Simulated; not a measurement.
HfO2 with two functionals, pressure 15 GPa

Consider HfO$_{2}$ in the fluorite structure (space group Fm-3m, No. 225; a = 5.0981 Å).

(Cell as relaxed with PBE.)

Levels (PAW, earlier PAW set): PBE (420 eV, no spin-orbit coupling); r2SCAN (500 eV, no SOC).

Each level relaxes its own structure.

| base | PBE | r2SCAN |
|---|---|---|
| volume per atom | 11.04 Å³ | 10.79 Å³ |
| lattice parameter a | 9.634 bohr | 9.560 bohr |
| band gap | 3.75 eV | 4.30 eV |

It is then changed as follows: cell and atoms relaxed at a pressure of 15 GPa.

```tsv
quantity	PBE	r2SCAN
mean gap deformation potential ΔEg/Δln V	-2.4 eV	-2.6 eV
```

The two differ in detail. Neither level is exact; r2SCAN is the comparison here, not a measurement.

Spin-orbit coupling, missing from the scalar runs, can matter with Hf. Load acts through the strain it causes; cell and atoms are relaxed under it. No phonon test of stability was made. Competing high-pressure phases were not computed. This is not the structure that HfO2 has at room temperature and ambient pressure.
